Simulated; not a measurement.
Start of a relaxation of GaN-ML on ZnO-ML (ZnO-ML and GaN-ML a predicted or substrate-bound sheet, here free; layers strained to one cell):

```yaml
crystal:
  lattice:
    - [3.27111, 0.00000, 0.00000]
    - [-1.63556, 2.83287, 0.00000]
    - [0.00000, 0.00000, 21.35000]
  atoms:
    - { symbol: Zn, position: [0.33333, 0.66667, 0.42155] }
    - { symbol: O, position: [0.66667, 0.33333, 0.42155] }
    - { symbol: Ga, position: [0.33333, 0.66667, 0.57845] }
    - { symbol: N, position: [0.00000, 0.00000, 0.57845] }
```

Computed with PBE (plane waves to 420 eV, PAW). Scalar-relativistic, without spin–orbit coupling. Its k-point mesh 12×12×1, Fermi–Dirac width 0.01 eV. A dipole correction is on.

Without a dispersion term the force test is met over a range of spacings. Held fixed: the whole cell; free forces relaxed under 0.012 eV/Å.

**Question.** What does it relax into, and how much energy is released?

**Answer.** The energy falls by 0.024 eV, and the end has space group P3m1, which the start had and the run cannot lower; the largest move of an atom within the cell is 0.398 Å (O2).

```yaml
crystal:
  lattice:
    - [3.27111, 0.00000, 0.00000]
    - [-1.63556, 2.83287, 0.00000]
    - [0.00000, 0.00000, 21.35000]
  atoms:
    - { symbol: Zn, position: [0.33333, 0.66667, 0.40313] }
    - { symbol: O, position: [0.66667, 0.33333, 0.40292] }
    - { symbol: Ga, position: [0.33333, 0.66667, 0.59689] }
    - { symbol: N, position: [0.00000, 0.00000, 0.59706] }
```
